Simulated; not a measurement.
Cost and result by functional for the adsorption energy of one O (against half an O2 molecule in a box) on a slab of composition ScC (8 atoms a cell, 7.0 Å from the lowest to the highest atom), built from the crystal ScC of space group 225, at the in-plane lattice given, started with O 1.9 Å from Sc, from where it relaxed to a place 1.33 Å from a surface C, in the program (plane waves, PAW). Single points on the PBE structure, on one kind of machine; costs are rough ratios of the slab run's core time (references not counted) to the cheapest single point. r2SCAN's cost holds its higher cutoff (500 against 420 eV). The yardstick is r2SCAN, the highest level run here, not a measurement. The slab was run without spin polarisation.

End structure:

```xyz
9
Lattice="3.3133 0.0000 0.0000 -3.3133 3.3133 0.0000 0.0000 0.0000 26.0000" Properties=species:S:1:pos:R:3 pbc="T T T"
C      0.0000     0.0000     8.0000
C     -1.6567     1.6567    10.3429
C      0.0046    -0.0017    12.7276
C     -1.7451     1.6559    14.9883
Sc     0.0000     0.0000    10.3429
Sc    -1.6567     1.6567     8.0000
Sc    -0.0584    -0.0006    14.9384
Sc    -1.6798     1.6557    12.6466
O      0.7770     1.6565    16.0578
```

```tsv
functional	relative cost	adsorption energy (eV)	less r2SCAN (eV)
RPBE	1	-3.39	0.45
r2SCAN	2	-3.85	0.00
PBE (the relaxed run's value)	–	-3.69	0.16
```

RPBE binds O more weakly than r2SCAN by 0.45 eV, PBE by 0.16 eV. Closeness to the yardstick is no proof of accuracy.

The program is a first-principles code.
